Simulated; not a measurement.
Functionals compared on CO on the 1x1 (100) surface of rock-salt TiN (cut with top plane N + Ti), one in a 2x2 cell, started at the site 'top Ti', in the program (plane waves, PAW). The structure was relaxed with PBE; the other rows are single points on it, each with its references at the same level. Cutoff 420 eV (500 eV for r2SCAN).

Host crystal: rock-salt TiN, a metal or without a clear band gap (PBE).

Set-up: 34 atoms, 6.5 Å thick at the start under the adsorbate (thin: gaps and levels are the slab's own); mesh 5x5x1; 0.1 eV smearing; dipole correction on; 16 atoms held, the rest relaxed; held to the start's symmetry, so lower structures may exist; no spin, no spin-orbit, no U, no dispersion correction. At the end it is bonded to Ti. In PBE it is, or lies within 0.03 eV of, the lowest of the starts that converged. These notes are the PBE run's. Adsorption energies are against CO(g). A negative adsorption energy means that the adsorbate is more stable on the surface than in its reference.

```
functional  adsorption energy (eV)  work function of the top face (eV)  change of the work function (eV)  rough cost of the single point
----------  ----------------------  ----------------------------------  --------------------------------  ------------------------------
PBE                          -0.66                                3.63                              0.81                               –
RPBE                         -0.44                                3.48                              0.85        roughly 2.0 core-minutes
r2SCAN                           …                                   …                                 …     very roughly 4 core-minutes
```

Problem. What belongs in the gaps?

Solution. 
- r2SCAN, adsorption energy (eV): -0.75
- r2SCAN, work function of the top face (eV): 3.58
- r2SCAN, change of the work function (eV): 0.85

The program is a first-principles code.
